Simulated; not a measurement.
**Response to strain in Y**

The parent structure is Y in the hcp (Mg type) structure (space group P6_3/mmc, No. 194; a = 3.594 Å, c = 5.610 Å; relaxed with 0.1 eV smearing). Axes: x lies along a and z along c of the hexagonal cell.

Strains are applied to the cell and any free atomic positions relax; under biaxial strain the out-of-plane vector relaxes too.

Calculations: PBEsol/PAW, spin-orbit coupling left out.

Candidates:
(a) biaxial strain −1.50 %, plane normal [001], relaxed out of plane
(b) biaxial strain +3.00 %, plane normal [001], relaxed out of plane
(c) biaxial strain +2.00 %, plane normal [001], relaxed out of plane
(d) biaxial strain +1.50 %, plane normal [001], relaxed out of plane
(e) biaxial strain +1.00 %, plane normal [001], relaxed out of plane

Order them by out-of-plane strain, highest first.

(a) biaxial strain −1.50 %, plane normal [001], relaxed out of plane (+0.88 %), (e) biaxial strain +1.00 %, plane normal [001], relaxed out of plane (-0.55 %), (d) biaxial strain +1.50 %, plane normal [001], relaxed out of plane (-0.81 %), (c) biaxial strain +2.00 %, plane normal [001], relaxed out of plane (-1.07 %), (b) biaxial strain +3.00 %, plane normal [001], relaxed out of plane (-1.59 %)

Stability against distortions was not tested. The final runs are not spin-polarised.
